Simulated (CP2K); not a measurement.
# Input and output of a self-consistent single point for Bi₂Te₃ (R3m, 5 atoms in the cell) (CP2K)

Method: PBE, GPW, TZVP-MOLOPT-SR-GTH basis, GTH-PBE potentials (GTH_POTENTIALS) run with CP2K.

Input:

```
&GLOBAL
  PROJECT calc
  RUN_TYPE ENERGY_FORCE
  PRINT_LEVEL MEDIUM
&END GLOBAL
&FORCE_EVAL
  METHOD Quickstep
  STRESS_TENSOR ANALYTICAL
  &DFT
    BASIS_SET_FILE_NAME BASIS_MOLOPT_UCL
    POTENTIAL_FILE_NAME GTH_POTENTIALS
    &QS
      METHOD GPW
      EPS_DEFAULT 1E-10
    &END QS
    &MGRID
      CUTOFF 400
      REL_CUTOFF 50
      NGRIDS 4
    &END MGRID
    &SCF
      SCF_GUESS ATOMIC
      EPS_SCF 1E-7
      MAX_SCF 100
      ADDED_MOS 6
      &DIAGONALIZATION
        ALGORITHM STANDARD
      &END DIAGONALIZATION
      &MIXING
        METHOD BROYDEN_MIXING
        ALPHA 0.2
        NBUFFER 8
        BETA 1.5
      &END MIXING
      &SMEAR ON
        METHOD FERMI_DIRAC
        ELECTRONIC_TEMPERATURE [K] 116.05
      &END SMEAR
    &END SCF
    &KPOINTS
      SCHEME MONKHORST-PACK 3 3 3
    &END KPOINTS
    &XC
      &XC_FUNCTIONAL PBE
      &END XC_FUNCTIONAL
    &END XC
    &PRINT
      &MO
        EIGENVALUES T
        OCCUPATION_NUMBERS T
        NDIGITS 8
        FILENAME mo
        &EACH
          QS_SCF 0
        &END EACH
        ADD_LAST NUMERIC
      &END MO
      &MULLIKEN ON
      &END MULLIKEN
    &END PRINT
  &END DFT
  &SUBSYS
    &CELL
      A 10.52557700 0.00000000 0.00000000
      B 9.60511800 4.30458800 0.00000000
      C 9.60511700 2.05388200 3.78299400
      PERIODIC XYZ
    &END CELL
    &COORD
      SCALED
      Bi       0.40163200     0.40163200     0.40163200
      Bi       0.60000000     0.60000000     0.60000000
      Te       0.00000000     0.00000000     0.00000000
      Te       0.21000000     0.21000000     0.21000000
      Te       0.79000000     0.79000000     0.79000000
    &END COORD
    &KIND Bi
      BASIS_SET TZVP-MOLOPT-SR-GTH
      POTENTIAL GTH-PBE-q5
    &END KIND
    &KIND Te
      BASIS_SET TZVP-MOLOPT-SR-GTH
      POTENTIAL GTH-PBE-q6
    &END KIND
  &END SUBSYS
  &PRINT
    &FORCES ON
    &END FORCES
    &STRESS_TENSOR ON
    &END STRESS_TENSOR
  &END PRINT
&END FORCE_EVAL
```

The program printed (abridged):

```
 GLOBAL| Method name                                                        CP2K
 GLOBAL| Project name                                                       calc
 GLOBAL| Run type                                                   ENERGY_FORCE

 CELL| Volume [angstrom^3]:                                           171.400923
 CELL| Vector a [angstrom]:      10.526     0.000     0.000   |a| =    10.525577
 CELL| Vector b [angstrom]:       9.605     4.305     0.000   |b| =    10.525577
 CELL| Vector c [angstrom]:       9.605     2.054     3.783   |c| =    10.525576
 CELL| Angle (b,c), alpha [degree]:                                    24.139807
 CELL| Angle (a,c), beta  [degree]:                                    24.139808
 CELL| Angle (a,b), gamma [degree]:                                    24.139807
 CELL| Numerically orthorhombic:                                              NO
 CELL| Periodicity                                                           XYZ

 DFT| Spin restricted Kohn-Sham (RKS) calculation                            RKS
 DFT| Multiplicity                                                             1
 DFT| Number of spin states                                                    1
 DFT| Charge                                                                   0
 DFT| XC density smoothing                                                  NONE
 DFT| XC derivatives                                                          PW

 QS| Method:                                                                 GPW
 QS| Density plane wave grid type                        NON-SPHERICAL FULLSPACE
 QS| Number of grid levels:                                                    4
 QS| Density cutoff [a.u.]:                                                200.0
 QS| Multi grid cutoff [a.u.]: 1) grid level                               200.0
   [... lines left out ...]
 BRILLOUIN| Wavefunction type                                            COMPLEX
 BRILLOUIN| List of Kpoints [2 Pi/Bohr]                                       14
 BRILLOUIN| Number           Weight            X              Y              Z
 BRILLOUIN|     1           0.07407       -0.33333       -0.33333       -0.33333
 BRILLOUIN|     2           0.07407       -0.33333       -0.33333        0.00000
 BRILLOUIN|     3           0.07407       -0.33333       -0.33333        0.33333
   [... 11 lines left out ...]
 *******************************************************************************

 Extrapolation method: initial_guess

 Re-scaling the density matrix to get the right number of electrons
                  # Electrons              Trace(P)               Scaling factor
                           28                28.000                        1.000

 Number of electrons:                                                         28
 Number of occupied orbitals:                                                 14
 Number of molecular orbitals:                                                20

 Number of orbital functions:                                                 85
 Number of independent orbital functions:                                     85
 SCF WAVEFUNCTION OPTIMIZATION

  Step     Update method      Time    Convergence         Total energy    Change
     1 NoMix/Diag. 0.20E+00      -     4.71587273       -35.7227378018 -3.57E+01
     2 Broy./Diag. 0.20E+00      -     0.06262546       -35.6142279681  1.09E-01
     3 Broy./Diag. 0.20E+00      -     0.36180415       -35.5853300909  2.89E-02
     4 Broy./Diag. 0.20E+00      -     0.01252214       -35.6964425548 -1.11E-01
     5 Broy./Diag. 0.20E+00      -     0.07059895       -35.6461612806  5.03E-02
     6 Broy./Diag. 0.20E+00      -     0.00604387       -35.6381815602  7.98E-03
     7 Broy./Diag. 0.20E+00      -     0.01604858       -35.6034550705  3.47E-02
   [... 14 lines left out ...]
    22 Broy./Diag. 0.20E+00      -     0.00000090       -35.5942228551  9.95E-07
    23 Broy./Diag. 0.20E+00      -     0.00000071       -35.5942243626 -1.51E-06
    24 Broy./Diag. 0.20E+00      -     0.00000068       -35.5942262191 -1.86E-06
    25 Broy./Diag. 0.20E+00      -     0.00000040       -35.5942254462  7.73E-07
    26 Broy./Diag. 0.20E+00      -     0.00000010       -35.5942249713  4.75E-07
  *** SCF run converged in    26 steps ***

  Electronic density on regular grids:        -28.0000000000       -0.0000000000
  Core density on regular grids:               27.9999999911       -0.0000000089
  Total charge density on r-space grids:       -0.0000000089
  Total charge density g-space grids:          -0.0000000089

  Overlap energy of the core charge distribution:               0.00000000013112
  Self energy of the core charge distribution:                -76.29838004456829
  Core Hamiltonian energy:                                     15.30554512399157
  Hartree energy:                                              33.51738452848468
  Exchange-correlation energy:                                 -8.11877457911181
  Electronic entropic energy:                                  -0.00000000020731
  Fermi energy:                                                 0.16799060981051

  Total energy:                                               -35.59422497128003
  Total energy (extrapolated to T->0):                        -35.59422497117638

                     Mulliken Population Analysis

 #  Atom  Element  Kind  Atomic population                           Net charge
       1     Bi       1          4.757250                              0.242750
       2     Bi       1          4.756315                              0.243685
       3     Te       2          6.274610                             -0.274610
       4     Te       2          6.111791                             -0.111791
       5     Te       2          6.100034                             -0.100034
 # Total charge                             28.000000                 -0.000000

 ENERGY| Total FORCE_EVAL ( QS ) energy [hartree]            -35.594224734273531

 FORCES| Atomic forces [hartree/bohr]
 FORCES|   Atom     x               y               z               |f|
 FORCES|      1 -6.76097955E-03 -1.44576632E-03 -8.60388207E-04   6.96716245E-03
 FORCES|      2  2.74203962E-03  5.86775714E-04  3.48498579E-04   2.82569253E-03
 FORCES|      3  7.50003619E-04  1.60227938E-04  9.55716695E-05   7.72859861E-04
 FORCES|      4  8.14838214E-04  1.74057556E-04  1.03902327E-04   8.39674366E-04
 FORCES|      5  2.45377749E-03  5.24636485E-04  3.12374678E-04   2.52860541E-03
 FORCES| Sum    -3.20617050E-07 -6.86272079E-08 -4.09544909E-08
 FORCES| Total atomic force                                       3.30427385E-07

 STRESS| Analytical stress tensor [bar]
 STRESS|                        x                   y                   z
 STRESS|      x        1.40571536115E+04  -2.55581841315E+03  -1.52060015527E+03
 STRESS|      y       -2.55581841315E+03   2.54622915684E+04  -3.25444716316E+02
 STRESS|      z       -1.52060015527E+03  -3.25444716316E+02   2.58151252232E+04
 STRESS| 1/3 Trace                                             2.17781901343E+04
```

The run converged in 26 iterations.

The starting cell has typed, rounded lattice constants, without a prior relaxation at this level. Its lattice was rescaled by up to half a per cent. One atom was moved a little off its site on purpose. Values carry the incompleteness of an atom-centred basis.

Cost on one core of a shared machine: roughly 3 min.
